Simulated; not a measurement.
The cell is built on a prototype and need not be the phase stable at ambient conditions.

By r2SCAN, the system below comes out a metal.

A figure of merit of an interconnect metal is its ballistic conductance per area.

Here is the system:

```yaml
crystal:
  lattice:
    - [4.78847, 0.00000, 0.00000]
    - [-2.39424, 4.14694, 0.00000]
    - [2.39424, 1.38231, 3.90977]
  atoms:
    - { symbol: N, position: [0.00000, 0.00000, 0.00000] }
    - { symbol: W, position: [0.00000, 0.50000, 0.50000] }
    - { symbol: W, position: [0.50000, 0.75000, 0.75000] }
    - { symbol: W, position: [0.50000, 0.25000, 0.25000] }
```

Space group of this cell: Fm-3m. The cell is held as printed and is strongly stretched, not at equilibrium: by r2SCAN its mean pressure is -42.4 GPa (compression positive).

The current flows along the normal of the first two printed cell vectors. The run has no spin polarization and no spin-orbit coupling; the value is a mean over 0.1 eV about the Fermi level.

### Question
State the ballistic conductance per area according to the program with r2SCAN.

### Answer
0.89 × 10¹⁵ S/m² for both spins.
